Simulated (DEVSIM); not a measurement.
Structure: W/ZrO2/SiO2/p-Si capacitor, at 300 K.

| layer (left to right) | material | thickness (nm) | Na (cm⁻³) |
|---|---|---|---|
| 1 | ZrO2 | 9.10 | - |
| 2 | SiO2 | 0.770 | - |
| 3 | Si | 910 | 4e17 |

Metal gate on the left, work function 4.6 eV. Fixed charge at the semiconductor interface 1.4e11 cm⁻² (in units of +e); no interface traps.

Constants are typed, rounded textbook-type inputs, not results; the design itself was drawn at random and stands for no fabricated device. Values at 300 K.

```
parameter      ZrO2  SiO2       Si
-------------  ----  ----  -------
gap (eV)        5.7     9    1.124
affinity (eV)   2.6   0.9     4.05
permittivity     25   3.9     11.7
Nc (cm⁻³)         -     -  2.86e19
Nv (cm⁻³)         -     -   3.1e19
```

Model (solved in DEVSIM): 1D Poisson equation in equilibrium, Boltzmann statistics, complete ionisation; no quantum confinement or tunnelling. Metal contacts follow the ideal Schottky-Mott rule: no Fermi-level pinning, no interface dipoles.

The ZrO2 thickness was swept, all else fixed.

| ZrO2 thickness (μm) | threshold voltage (band bending 2φF) (V) | minimum of the low-frequency capacitance (μF/cm²) | capacitance of the dielectric stack (μF/cm²) |
|---|---|---|---|
| 0.0036 | [?] | 0.198 | 2.59 |
| 0.005 | 0.58 | 0.196 | 2.23 |
| 0.0064 | 0.61 | 0.191 | 1.95 |
| 0.0077 | 0.62 | 0.189 | 1.75 |
| 0.0091 | 0.64 | 0.187 | 1.58 |
| 0.011 | 0.67 | 0.186 | 1.39 |

Question: What belongs in the gaps?

Answer: 
- 0.0036, threshold voltage (band bending 2φF) (V): 0.56
